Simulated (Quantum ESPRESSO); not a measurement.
**Parameter sweep on HfN (Fm-3m, 2 atoms in the cell)**

```
HfN
1.0
   -2.25586     0.00000     2.25586
    0.00000     2.25586     2.25586
   -2.25586     2.25586     0.00000
Hf N
1 1
Cartesian
  0.00000   0.00000   0.00000
 -2.25586   2.25586   2.25586
```

Base run A: PBEsol, PseudoDojo standard norm-conserving (PBESOL) pseudopotentials run with Quantum ESPRESSO, self-consistent single point.

Its settings: ecutwfc = 85 Ry; occupations = smearing; smearing = methfessel-paxton; degauss = 0.0073499 Ry; potentials = {Hf: Hf.upf, N: N.upf}; K_POINTS = automatic 10 10 10 0 0 0; conv_thr = 1e-11 Ry; mixing_beta = 0.7.

The starting cell comes from a database of computed structures (which also holds hypothetical and non-ambient phases and stackings), without a prior relaxation at this level.

Run A gave: pressure (GPa) -2.73; valence electrons 17.

Runs:
- B: ecutwfc: 85 Ry → 135 Ry; potentials: PseudoDojo stringent norm-conserving (PBE) [PBE]
- C: ecutwfc: 85 Ry → 135 Ry; input_dft: default → rpbe; potentials: PseudoDojo stringent norm-conserving (PBE) [RPBE]
- D: ecutwfc: 85 Ry → 135 Ry; input_dft: default → revpbe; potentials: PseudoDojo stringent norm-conserving (PBE) [revPBE]
- E: ecutwfc: 85 Ry → 135 Ry; input_dft: default → blyp; potentials: PseudoDojo stringent norm-conserving (PBE) [BLYP]
- F: ecutwfc: 85 Ry → 135 Ry; input_dft: default → wc; potentials: PseudoDojo stringent norm-conserving (PBE) [Wu-Cohen GGA]
- G: ecutwfc: 85 Ry → 135 Ry; input_dft: default → pw91; potentials: PseudoDojo stringent norm-conserving (PBE) [PW91]
- H: ecutwfc: 85 Ry → 135 Ry; input_dft: default → vdw-df2; potentials: PseudoDojo stringent norm-conserving (PBE) [vdW-DF2]
- I: ecutwfc: 85 Ry → 135 Ry; input_dft: default → vdw-df-cx; potentials: PseudoDojo stringent norm-conserving (PBE) [vdW-DF-cx]
- J: ecutwfc: 85 Ry → 135 Ry; input_dft: default → rvv10; potentials: PseudoDojo stringent norm-conserving (PBE) [rVV10]

### Question
What does run D change against A?

### Answer
The pressure goes from -2.73 to 9.53 GPa.

### Question
What does run I change against A?

### Answer
The pressure goes from -2.73 to -3.02 GPa.

### Question
What does run B change against A?

### Answer
The pressure goes from -2.73 to 6.36 GPa.

| run | pressure (GPa) | valence electrons |
|---|---|---|
| A | -2.73 | 17 |
| B | 6.36 | 31 |
| C | 10.76 | 31 |
| D | 9.53 | 31 |
| E | 15.46 | 31 |
| F | -1.13 | 31 |
| G | 6.15 | 31 |
| H | 20.81 | 31 |
| I | -3.02 | 31 |
| J | 12.13 | 31 |
